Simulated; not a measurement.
The starting structures come from a database of crystals and need not be the phases stable at ambient conditions.

The decay constant κ of evanescent states in the gap governs leakage through a thin film.

Given:

```yaml
crystal:
  lattice:
    - [4.00636, 0.00000, 0.00000]
    - [0.00000, 5.74713, 0.00000]
    - [0.00000, 2.87357, 2.88380]
  atoms:
    - { symbol: K, position: [0.50000, 0.48805, 0.02390] }
    - { symbol: Nb, position: [0.00000, 0.00036, 0.99928] }
    - { symbol: O, position: [0.00000, 0.46659, 0.56212] }
    - { symbol: O, position: [0.00000, 0.97129, 0.56212] }
    - { symbol: O, position: [0.50000, 0.96570, 0.06860] }
```

The cell is taken as given; by r2SCAN it stands under a pressure of -4.5 GPa.

Transport runs along the normal of the first two printed cell vectors.

The gap is the functional's own. No spin-orbit coupling. Mid-gap values are those at the computed energy nearest the middle.

Predict the band gap and the smallest decay constant κ at mid-gap from r2SCAN.

Gap 2.32 eV on a 8×10×10 mesh; κ = 0.313 1/Å, at (0.000, 0.167) of the in-plane reciprocal vectors. At the zone centre the slowest state has κ = 0.36 1/Å.
